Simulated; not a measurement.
Cubic perovskite KMgF3, treated with G0W0@PBEsol (plane waves, hard PAW, contour deformation).

The cell has the measured lattice parameters. Conventional cell: a = 3.9897 Å, b = 3.9897 Å, c = 3.9897 Å, α = 90.00°, β = 90.00°, γ = 90.00°.

The quasiparticle gap at Γ at a fixed k mesh 2×2×2:

```tsv
response cutoff	value (eV)
200 eV, 749 empty bands	11.758
250 eV, 1047 empty bands	11.851
300 eV, 1377 empty bands	11.920
400 eV, 2119 empty bands	12.005
```

Problem. Taking the value to converge with the response cutoff E as E^(−3/2), extrapolate from the last two rows.

Solution. With y = y∞ + c/w and weights w = 5196 and 8000 for the last two rows, y∞ = (w2 y2 − w1 y1)/(w2 − w1) = (8000 × 12.005 − 5196 × 11.920)/2804 = 12.163 eV, which lies 0.158 beyond the last row. Successive pairs of rows give 12.085, 12.139, 12.163. The limit also hangs on the law assumed, so its last digits aren't firm.

The other settings are not extrapolated, so this is the limit in one setting alone.

The smallest gap on this mesh is indirect, from the valence band top at R to the conduction band bottom at Γ: 11.67 eV at the 400 eV response cutoff.
